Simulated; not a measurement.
A 96-atom cell of Al on the N site in wurtzite AlN, charge +4, off equilibrium (a step of a relaxation). These are PBE, PAW (plane waves to 420 eV) values and carry that method's errors. 2×2×2 shifted k-points, no spin polarisation. The relaxation began from the geometry relaxed at the charge before, with small random moves. Other starts of this defect can end lower.

```
96
Lattice="9.391 0.000 0.000 0.000 10.844 0.000 0.000 0.000 10.036" Properties=species:S:1:pos:R:3 pbc="T T T"
Al     0.000     1.814     5.034
Al     0.011     4.109     2.796
Al     1.796     0.748     2.668
Al     1.635     4.559     5.072
Al    -0.076     2.129     1.115
N      0.003     3.643     4.562
N      1.567     0.902     4.508
N      1.569     4.525     1.915
Al     0.014     1.754     8.880
Al     0.001     3.774     7.417
Al     1.721     0.809     7.396
Al     1.604     4.542    10.034
N      0.002     1.806     7.035
N     -0.001     3.518     9.514
N      1.550     0.914     9.410
N      1.599     4.547     6.963
Al     0.002     7.218     5.020
Al     0.002     9.026     2.519
Al     1.603     6.398     2.499
Al     1.567     9.874     5.035
N      0.003     7.226     1.913
N      0.000     9.026     4.422
N      1.568     6.322     4.407
N      1.567     9.931     1.910
Al     0.003     7.230    10.035
Al     0.002     9.009     7.542
Al     1.582     6.366     7.539
Al     1.563     9.920    10.027
N      0.002     7.219     6.931
N      0.001     9.040     9.449
N      1.562     6.323     9.446
N      1.576     9.889     6.928
Al     3.175     1.839     5.035
Al     3.145     3.627     2.530
Al     4.690     0.898     2.493
Al     4.697     4.541     5.024
N      3.111     1.818     1.909
N      3.135     3.622     4.431
N      4.698     0.912     4.398
N      4.700     4.505     1.914
Al     3.138     1.821    10.023
Al     3.158     3.631     7.550
Al     4.696     0.891     7.545
Al     4.697     4.532    10.041
N      3.170     1.827     6.930
N      3.131     3.616     9.456
N      4.696     0.908     9.454
N      4.698     4.520     6.933
Al     3.146     7.235     5.013
Al     3.162     9.008     2.499
Al     4.697     6.315     2.504
Al     4.697     9.939     5.013
N      3.153     7.230     1.891
N      3.134     9.041     4.405
N      4.698     6.328     4.411
N      4.698     9.952     1.904
Al     3.143     7.231    10.018
Al     3.158     9.011     7.530
Al     4.697     6.325     7.521
Al     4.696     9.934    10.029
N      3.140     7.228     6.921
N      3.130     9.044     9.438
N      4.697     6.322     9.431
N      4.697     9.950     6.927
Al     6.216     1.840     5.041
Al     6.251     3.625     2.532
Al     7.565     0.723     2.692
Al     7.762     4.558     5.071
N      6.285     1.815     1.907
N      6.261     3.620     4.432
N      7.823     0.900     4.516
N      7.836     4.512     1.913
Al     6.247     1.823    10.020
Al     6.237     3.631     7.550
Al     7.677     0.814     7.403
Al     7.790     4.545    10.028
N      6.225     1.827     6.936
N      6.264     3.616     9.456
N      7.856     0.925     9.430
N      7.795     4.546     6.962
Al     6.249     7.233     5.013
Al     6.227     9.000     2.499
Al     7.797     6.396     2.499
Al     7.826     9.872     5.042
N      6.245     7.224     1.890
N      6.260     9.040     4.406
N      7.828     6.320     4.406
N      7.822     9.924     1.912
Al     6.251     7.230    10.017
Al     6.235     9.011     7.530
Al     7.813     6.366     7.539
Al     7.831     9.916    10.031
N      6.255     7.228     6.922
N      6.263     9.045     9.439
N      7.833     6.324     9.446
N      7.818     9.893     6.935
```

Q: Which atoms (counted from 1) feel the largest forces, and how much energy is released by the end of this relaxation?

A: 
| atom | Fx | Fy | Fz | size (eV/Å) |
|---|---|---|---|---|
| Al5 | -0.13 | 0.41 | -0.27 | 0.50 |
| N14 | -0.02 | -0.16 | 0.29 | 0.33 |
| Al67 | 0.21 | 0.20 | -0.15 | 0.33 |
| Al3 | -0.20 | 0.20 | -0.13 | 0.31 |
| Al9 | 0.04 | -0.29 | -0.03 | 0.29 |
Relaxation lowers the energy by 0.99 eV.
